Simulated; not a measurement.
## PtTe2: strain along the normal

PtTe2 (1T layered, P-3m1, 24.165 Å³/atom at rest, c along z) under an equal strain ε in the (0001) plane with the normal axis free, as in a coherent film. PBE-D3(BJ) in a plane-wave DFT program (PAW, default set), 420 eV, 16×16×12 Γ-centred mesh, Fermi-Dirac smearing 0.10 eV; ions are relaxed within the symmetry of each cell.

Here s stands for strain and y for normal strain.

```csv
strain (%),normal strain (%)
-1.50,1.82
-1.00,1.21
-0.50,0.60
0.00,0.00
0.50,-0.59
1.00,-1.17
1.50,-1.74
3.00,?
```

Taking a straight line for y over the 7 complete rows: Means: s 0, y 0.019. About the means, the sum of products is -8.3150 and the sum of squares of s is 7.0000; the slope is their ratio. Least squares gives y = 0.019 - 1.1879·s. Residuals (row less fit): 0.019, 0.003, -0.013, -0.019, -0.015, -0.001, 0.023; standard error 0.018 (degrees of freedom: 5). The slope, -1.19 ± 0.01, is the elastic response of the normal axis, −2C13/C33.

Predict the withheld y at s = 3.00 from the fit, and compare with the calculation.

y = 0.019 - 1.1879 × 3.0 = -3.545%. The calculation gives -3.44%, 0.105% above the prediction (2.0 % of the range of y in the table). The row lies outside the fitted rows, so this is an extrapolation. From the scatter of the fitted rows alone, a prediction at this place has a standard error of 0.028%, so the miss is 3.8 times that.

One order more, fitted to all 13 runs of the series, follows each within 0.01, so the miss is the next term of a smooth law. In a metal these values are sensitive to mesh and smearing; energies are taken to zero smearing, stresses follow the free energy. Rows are the converged runs of the series near zero and its far end; series whose fitted rows scatter by over a few per cent of the range, as at a crossing or softening among them, aren't shown in this form. Most that stay on the fit to the last digits aren't either.
